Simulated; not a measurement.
## ZnSiP2: response to strain

Base system: ZnSiP₂ in the chalcopyrite structure (space group I-42d, No. 122; a = 5.306 Å, c = 10.380 Å). Axes: x, y, z lie along a, b, c of the conventional cell.

Strains are applied to the cell and any free atomic positions relax.

Method: Kohn–Sham DFT with the LDA functional, run with PAW and 420 eV plane waves, no spin-orbit coupling.

| uniaxial strain ε_zz (%) | band gap (eV) |
|---|---|
| -3 | 0.81 |
| -2.25 | 0.89 |
| -1.5 | ? |
| -0.75 | 1.04 |
| 0 | 1.11 |

Q: Fit E_g = E₀ + Dε (ε in %) to the rows shown and predict the withheld row.

A: Least squares on the printed values gives E₀ = 1.11 eV, D = 100.0 meV per % of strain (largest residual 0.00 eV); this predicts 0.96 eV, and the run gives 0.97 eV, in agreement.

Stability against distortions was not tested.
